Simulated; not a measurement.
# How the band gap of CeO2 (model structure, started from the brookite type, Fm-3m, No. 225, 24 atoms in the cell) moves with the method

No measured value is used here.

```
level (code)         value (eV)  cell (Å³/atom)
-------------------  ----------  --------------
LDA               2.02           12.82
PBE               1.90           13.59
PBEsol            1.99           13.11
PBE-D3(BJ)        1.94           13.36
```

Computed values are for a static lattice. Levels without +SOC have no spin–orbit coupling; where heavier elements are present it shifts gaps, mostly down, and can invert bands. Spin-polarised start: LDA, PBE, PBEsol, PBE-D3(BJ). LDA, PBE, PBEsol, PBE-D3(BJ): the starting moments vanished in the run, and other orders were not tried. LDA, PBE, PBEsol, PBE-D3(BJ): the 4f shell is treated without U or exact exchange, so its levels and filling can be wrong. Each level is taken at its own relaxed cell. The program's density-functional and Hartree–Fock values are scalar-relativistic unless marked +SOC, with PAW data made under PBE.

A model structure was made by putting elements into a prototype or built by hand; here it ended with the formula and space group of a phase in our tables.

The program is a first-principles code.
